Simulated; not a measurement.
A structure of Re 3C with intrinsic stacking, 8 layers (in a parent form that need not be the stable one) off equilibrium:

```
CELL_PARAMETERS angstrom
      2.76872     0.00000     0.00000
     -1.38436     2.39778     0.00000
      0.00000     0.00000    18.08521
ATOMIC_POSITIONS crystal
  Re 0.00000 0.00000 0.00000
  Re 0.33333 0.66667 0.12500
  Re 0.66667 0.33333 0.25000
  Re 0.00000 0.00000 0.37500
  Re 0.33333 0.66667 0.50000
  Re 0.66667 0.33333 0.62500
  Re 0.00000 0.00000 0.75000
  Re 0.33333 0.66667 0.87500
```

These are PBE (plane waves to 420 eV, PAW) values and carry that method's errors. Scalar-relativistic, without spin–orbit coupling. Its k-point mesh 27×27×6, Fermi–Dirac width 0.1 eV.

**Question.** What forces act on the atoms (eV/Å, in the order given), and what is the pressure?

**Answer.** 
| atom | Fx | Fy | Fz |
|---|---|---|---|
| Re1 | 0.000 | 0.000 | -0.133 |
| Re2 | 0.000 | 0.000 | -0.077 |
| Re3 | 0.000 | 0.000 | -0.070 |
| Re4 | 0.000 | 0.000 | 0.037 |
| Re5 | 0.000 | 0.000 | -0.037 |
| Re6 | 0.000 | 0.000 | 0.070 |
| Re7 | 0.000 | 0.000 | 0.077 |
| Re8 | 0.000 | 0.000 | 0.133 |

Pressure: -0.47 GPa.
